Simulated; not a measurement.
# BP: response to strain

Base system: BP in the zinc blende structure (space group F-43m, No. 216; a = 4.548 Å).

Strains are applied to the cell and any free atomic positions relax.

Method: PBE, PAW, 420 eV (no SOC).

Candidates:
(a) isotropic strain −3.00 %
(b) isotropic strain +2.50 %
(c) isotropic strain +1.00 %
(d) isotropic strain +1.50 %
(e) isotropic strain +2.00 %

Notes on the quantities. energy relative to the base: free energy F.

Task: Order them by energy relative to the base, lowest first.

Result: (c) isotropic strain +1.00 % (+5.2 meV/atom), (d) isotropic strain +1.50 % (+12 meV/atom), (e) isotropic strain +2.00 % (+20 meV/atom), (b) isotropic strain +2.50 % (+31 meV/atom), (a) isotropic strain −3.00 % (+52 meV/atom)

No phonon test of stability was made.
